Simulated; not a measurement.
## SnS2: carrier doping

Start from SnS₂ in the CdI2 type structure (space group P-3m1, No. 164; a = 3.669 Å, c = 5.806 Å; layered, stacked along the Cartesian z axis).

Carriers are added at fixed cell with a uniform background; the Fermi–Dirac width is that of 300 K.

Levels (PAW): PBE-D3(BJ) (420 eV, no spin-orbit coupling); r2SCAN+rVV10 (500 eV, scalar-relativistic without spin-orbit coupling).

The base cell above is that of PBE-D3(BJ); each level relaxes its own structures.

Notes on the quantities. Fermi level from band edge: Fermi level relative to the doped band's edge (positive inside the band; to 0.05 eV).

| case | Fermi level from band edge, PBE-D3(BJ) | Fermi level from band edge, r2SCAN+rVV10 |
|---|---|---|
| electrons 1.5×10^21 cm⁻³ | +0.25 eV | … |
| electrons 2.0×10^21 cm⁻³ | +0.30 eV | … |
| electrons 3.0×10^21 cm⁻³ | +0.45 eV | +0.40 eV |
| holes 1.5×10^21 cm⁻³ | +0.15 eV | … |
| holes 2.0×10^21 cm⁻³ | +0.15 eV | +0.10 eV |
| holes 3.0×10^21 cm⁻³ | +0.20 eV | +0.15 eV |

### Question
What belongs in the blanks?

### Answer

- electrons 1.5×10^21 cm⁻³, Fermi level from band edge, r2SCAN+rVV10: +0.25 eV
- electrons 2.0×10^21 cm⁻³, Fermi level from band edge, r2SCAN+rVV10: +0.30 eV
- holes 1.5×10^21 cm⁻³, Fermi level from band edge, r2SCAN+rVV10: +0.10 eV

The two levels differ by at most about 0.05 eV. They put the cases in the same order.

Charged cell with a jellium background: band edges are those of the host's band count, energies are not comparable with the neutral cell, and many-body gap narrowing is missing. Whether these cells are dynamically stable was not tested.
